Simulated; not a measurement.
Worked example: zone-centre phonon calculation of LiTl (Pm-3m, 2 atoms in the cell).

Method of the run: LDA (PW92), default PAW files made with PBE (plane waves).

```
CELL_PARAMETERS angstrom
      3.46653     0.00000     0.00000
      0.00000     3.46653     0.00000
      0.00000     0.00000     3.46653
ATOMIC_POSITIONS crystal
  Tl 0.50000 0.50000 0.50000
  Li 0.00000 0.00000 0.00000
```

Reference input (self-consistent single point, DFT, r2SCAN, plane waves, default PAW files made with PBE): basis.ecutwfc = 500 eV; kpoints.mp_grid.grid = 7 7 7; hamiltonian.xc = r2scan; hamiltonian.pseudopotentials = {kind: paw} (the program's default PAW files); scf.occupations.method = cold; scf.occupations.width = 0.1 eV. This run's input differs from it in these lines:

Input:
```diff
@@ -10,3 +10,3 @@
 basis:
-  ecutwfc: 500.0
+  ecutwfc: 295.0
 kpoints:
@@ -15,3 +15,3 @@
 hamiltonian:
-  xc: r2scan
+  xc: lda
   pseudopotentials:
@@ -22,6 +22,4 @@
     width: 0.1
-output:
-  forces: true
-  eigenvalues: true
-  stress: true
+phonons:
+  method: dfpt
```

Output (repeated stretches shortened):

```
SCF iter   1: F=—  HF=-11348.762770 eV  |F-HF|=—  |Δ(HF+E_count)|=         —  Δρ=7.54e-3  dr2=1.33e-2  ethr=1.77e-3  ⟨swp⟩=6.0  Hψ=2679  notcnv=0
all-band conjugate gradients solve this SCF's bands
preconditioner: auto → none
SCF iter   2: F=—  HF=-11348.751393 eV  |F-HF|=—  |Δ(HF+E_count)|=   1.14e-2  S|Δr|=    0.00e0  Δρ=1.69e-3  dr2=4.68e-4  ethr=8.29e-5  ⟨swp⟩=2.0  Hψ=1077  notcnv=0
   [... lines left out ...]
SCF iter   5: F=—  HF=-11348.750555 eV  |F-HF|=—  |Δ(HF+E_count)|=   4.26e-6  S|Δr|=    0.00e0  Δρ=6.32e-6  dr2=2.76e-8  ethr=7.31e-9  ⟨swp⟩=2.5  Hψ=750  notcnv=0
SCF iter   6: F=—  HF=-11348.750555 eV  |F-HF|=—  |Δ(HF+E_count)|=   1.15e-8  S|Δr|=    0.00e0  Δρ=1.95e-6  dr2=9.94e-10  ethr=1.73e-10  ⟨swp⟩=2.0  Hψ=733  notcnv=0
SCF iter   7: F=-11348.750555 eV  HF=-11348.750555 eV  |F-HF|=1.82e-12  |Δ(HF+E_count)|=  6.55e-11  S|Δr|=    0.00e0  Δρ=8.02e-8  dr2=2.02e-12  ethr=1.00e-12  ⟨swp⟩=4.5  Hψ=2204  notcnv=0
SCF 1 converged in 7 iterations: F = -11348.750555 eV  dr2 = 2.02e-12
DFPT response loops at Γ: preconditioner auto → Kerker (q_TF=auto, 2.326 Å⁻¹) (partly filled bands, converged f_vac=0.000) …
Stability not checked (fill_not_monotonic)
Free energy (F): -11348.750555 eV
Internal energy: -11348.749669 eV  (E = F + TS)
E sigma→0 (E₀):  -11348.750259 eV
Entropy (-TS):   -0.000886 eV (-0.443 meV/atom)
Fermi energy:    7.700261 eV
   [... lines left out ...]
  ASR residual: 9.005e-5 → 0.000e0 eV/Å²; symmetrization residual: 8.922e-7 eV/Å²
  ASR residual per site (eV/Å²): 9.00e-5 4.47e-6
  Γ frequencies (cm⁻¹): 0.00 0.00 0.00 228.81 228.81 228.81
  non-analytic LO–TO correction: not included (Born effective charges unavailable; polar crystals: no LO–TO splitting at Γ)
```

The run converged in 7 iterations. 

Summary of the result:
| Item | Value |
|---|---|
| Free energy E − TS (on the zero of these files) | -11348.7506 eV |
| Fermi level (on the code's own zero) | 7.70 eV |
| Zone-centre frequencies (cm⁻¹; negative means imaginary) | 0, 0, 0, 229, 229, 229 |

The starting cell comes from a database of published, mostly measured structures (it also holds non-ambient and calculated ones), without a prior relaxation at this level. Its lattice was rescaled by a random factor within 2.5 % of one. The cutoff lies below the one recommended for these files.
